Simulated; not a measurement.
(AlP)11/(GaP)7 zinc blende (110) superlattice on AlP

A (110) superlattice of 11 layers of AlP and 7 of GaP (both in the zinc blende type), in-plane lattice that of AlP; the cell holds Al11P18Ga7. Offsets are the edge of GaP less that of AlP.

Methods: PBE (plane waves to 420 eV, PAW); HSE06 (plane waves to 420 eV, PAW). Geometries and values that name no level are of the first. Spin–orbit coupling is left out; PBE gaps are too small against experiment. Its k-point mesh 6×5×1, Fermi–Dirac width 0.01 eV. HSE06 ran on meshes of its own (5×4×5); its edges and gaps are taken over the mesh and over extra points off it, mostly where PBE has its edges.

period: 35.04 Å
in-plane lattice vector: 3.895 Å
PBE gap of the superlattice over the mesh and listed points off it: 1.31 eV
valence offset, GaP less AlP (PBE): +0.48 eV
conduction offset, GaP less AlP (PBE): +0.42 eV
alignment (PBE): type II (staggered)
valence offset, GaP less AlP (HSE06 edges on the PBE line-up): +0.53 eV
conduction offset, GaP less AlP (HSE06 edges on the PBE line-up): +0.54 eV
alignment (HSE06 edges on the PBE line-up): type II (staggered)

```yaml
crystal:
  lattice:
    - [3.89517, 0.00000, 0.00000]
    - [0.00000, 5.50745, 0.00000]
    - [0.00000, 0.00000, 35.04130]
  atoms:
    - { symbol: Al, position: [0.00000, 0.00021, 0.99999] }
    - { symbol: P, position: [0.50000, 0.24953, 0.00002] }
    - { symbol: Al, position: [0.50000, 0.49995, 0.05551] }
    - { symbol: P, position: [0.00000, 0.74984, 0.05553] }
    - { symbol: Al, position: [0.00000, 0.99988, 0.11109] }
    - { symbol: P, position: [0.50000, 0.24977, 0.11107] }
    - { symbol: Al, position: [0.50000, 0.49986, 0.16664] }
    - { symbol: P, position: [0.00000, 0.74979, 0.16665] }
    - { symbol: Al, position: [0.00000, 0.99987, 0.22221] }
    - { symbol: P, position: [0.50000, 0.24982, 0.22221] }
    - { symbol: Al, position: [0.50000, 0.49988, 0.27778] }
    - { symbol: P, position: [0.00000, 0.74982, 0.27778] }
    - { symbol: Al, position: [0.00000, 0.99987, 0.33334] }
    - { symbol: P, position: [0.50000, 0.24982, 0.33334] }
    - { symbol: Al, position: [0.50000, 0.49986, 0.38891] }
    - { symbol: P, position: [0.00000, 0.74979, 0.38891] }
    - { symbol: Al, position: [0.00000, 0.99988, 0.44447] }
    - { symbol: P, position: [0.50000, 0.24977, 0.44448] }
    - { symbol: Al, position: [0.50000, 0.49995, 0.50004] }
    - { symbol: P, position: [0.00000, 0.74984, 0.50003] }
    - { symbol: Al, position: [0.00000, 0.00021, 0.55556] }
    - { symbol: P, position: [0.50000, 0.24953, 0.55553] }
    - { symbol: Ga, position: [0.50000, 0.50019, 0.61118] }
    - { symbol: P, position: [0.00000, 0.75052, 0.61107] }
    - { symbol: Ga, position: [0.00000, 0.00011, 0.66670] }
    - { symbol: P, position: [0.50000, 0.24999, 0.66670] }
    - { symbol: Ga, position: [0.50000, 0.50032, 0.72223] }
    - { symbol: P, position: [0.00000, 0.75021, 0.72225] }
    - { symbol: Ga, position: [0.00000, 0.00036, 0.77778] }
    - { symbol: P, position: [0.50000, 0.25024, 0.77778] }
    - { symbol: Ga, position: [0.50000, 0.50032, 0.83333] }
    - { symbol: P, position: [0.00000, 0.75021, 0.83331] }
    - { symbol: Ga, position: [0.00000, 0.00011, 0.88886] }
    - { symbol: P, position: [0.50000, 0.24999, 0.88886] }
    - { symbol: Ga, position: [0.50000, 0.50019, 0.94438] }
    - { symbol: P, position: [0.00000, 0.75052, 0.94449] }
```
